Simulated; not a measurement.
Start of a relaxation of In(P,As,Sb) alloy cell In8As4PSb3 (zinc blende start), prepared with a machine-learned potential:

```
CELL_PARAMETERS angstrom
      0.01473     6.31686     6.31686
      6.31686     0.01473     6.31686
      6.31686     6.31686     0.01473
ATOMIC_POSITIONS crystal
  In 0.98724 0.01605 0.01605
  In 0.99699 0.98050 0.49699
  In 0.99699 0.49699 0.98050
  In 0.01070 0.51070 0.51070
  In 0.49673 0.99673 0.99673
  In 0.51605 0.01605 0.48724
  In 0.51605 0.48724 0.01605
  In 0.48050 0.49699 0.49699
  As 0.12718 0.12897 0.12897
  Sb 0.12297 0.11981 0.62297
  Sb 0.12297 0.62297 0.11981
  P  0.12719 0.62719 0.62719
  As 0.62069 0.12069 0.12069
  As 0.62897 0.12897 0.62718
  As 0.62897 0.62718 0.12897
  Sb 0.61981 0.62297 0.62297
```

Calculation: PBE (plane waves to 420 eV, PAW). Spin–orbit coupling is left out. Its k-point mesh 4×4×4, Fermi–Dirac width 0.01 eV.

Held fixed: nothing of the cell; free forces relaxed under 0.03 eV/Å.

Problem. What does it relax into, and how much energy is released?

Solution. The energy falls by 0.307 eV, and the end has space group R3m, which the start had and the run cannot lower.

```
CELL_PARAMETERS angstrom
      0.01306     6.33850     6.33850
      6.33850     0.01306     6.33850
      6.33850     6.33850     0.01306
ATOMIC_POSITIONS crystal
  In 0.99056 0.00969 0.00969
  In 0.99839 0.98931 0.49839
  In 0.99839 0.49839 0.98931
  In 0.00682 0.50682 0.50682
  In 0.49846 0.99846 0.99846
  In 0.50969 0.00969 0.49056
  In 0.50969 0.49056 0.00969
  In 0.48931 0.49839 0.49839
  As 0.12408 0.12558 0.12558
  Sb 0.12513 0.12422 0.62513
  Sb 0.12513 0.62513 0.12422
  P  0.12504 0.62504 0.62504
  As 0.62394 0.12394 0.12394
  As 0.62558 0.12558 0.62408
  As 0.62558 0.62408 0.12558
  Sb 0.62422 0.62513 0.62513
```
